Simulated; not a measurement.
Base system: TaP (space group P-6m2, No. 187; a = 3.283 Å, c = 3.316 Å; a cell from a computed database, its experimental status unchecked; relaxed with 0.1 eV smearing). Axes: x lies along a and z along c of the hexagonal cell.

Level of theory: PBEsol (PAW, scalar-relativistic without spin-orbit coupling).

Base values:

- Pressure = 0.0 GPa
- Shortest interatomic distance = 2.518 Å
- Band gap = zero

One thing is altered: the symmetric strain tensor [0.0007 0.0060 0.0063; 0.0060 -0.0027 -0.0007; 0.0063 -0.0007 0.0078], atoms relaxed at fixed cell.

Problem. Predict the new energy relative to the base.

Solution. The energy goes up by 3.4 meV/atom.

Problem. How does this affect the pressure?

Solution. The pressure (mean of the normal stresses, compression positive) goes from zero to -1.5 GPa.

Problem. What happens to the shortest interatomic distance?

Solution. The shortest interatomic distance decreases by 0.009 Å, from 2.518 Å to 2.509 Å.

Problem. Estimate the effect on the band gap.

Solution. The band gap stays zero.

Stability against distortions was not tested. All final runs are without spin polarisation. The zero or small gap of TaP can change with the level of theory.
